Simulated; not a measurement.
**Nb on the W site (Nb_W) in monolayer 1H WSe2**

Level of theory: PBE, PAW (plane waves to 420 eV). Set-up: 48-site cell; 3×3×1 Γ-centred k-points; start: the W site; no spin–orbit coupling; finite-size errors of tenths of an eV.

Neighbours after relaxation, in Å: of the Nb atom: Se 2.59, Se 2.59, Se 2.59, Se 2.59, Se 2.59, Se 2.59.

| charge | moment (μB) | largest move off a lattice site (Å) |
|---|---|---|
| 0† | fractional | 0.04 |

† Not settled in this cell, so no level is given: charge 0: fractional moment, a level filled in part.

Starting moments that weren't kept: charge 0 began with 1 μB and ended with 0.3.

All states together cost very roughly 3 core-hours.
